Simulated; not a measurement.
Start from NaCl in the rock salt structure (space group Fm-3m, No. 225; a = 5.696 Å). Axes: x, y, z lie along the cube axes.

The values are results of PBE (PAW; 420 eV plane waves; no spin-orbit coupling), not measurements.

Strains are applied to the cell and any free atomic positions relax; under biaxial strain the out-of-plane vector relaxes too.

One change was made to it. Results:

```csv
quantity,base,after
energy relative to the base (free energy F),0 meV/atom,+22 meV/atom
gap character,direct at Γ,direct at Γ
shortest interatomic distance,2.848 Å,2.712 Å
```

Task: Which change produced these results?
A) biaxial strain −4.78 %, plane normal [001], relaxed out of plane
B) tensor shear ε_xy = −2.47 %
C) biaxial strain −1.69 %, plane normal [111], relaxed out of plane

Result: A, biaxial strain −4.78 %, plane normal [001], relaxed out of plane. For comparison, the energy relative to the base in the other runs: biaxial strain −1.69 %, plane normal [111], relaxed out of plane gives +1.9 meV/atom; tensor shear ε_xy = −2.47 % gives +2.2 meV/atom.

Whether these cells are dynamically stable was not tested. k-point labels follow each cell's own Brillouin zone.
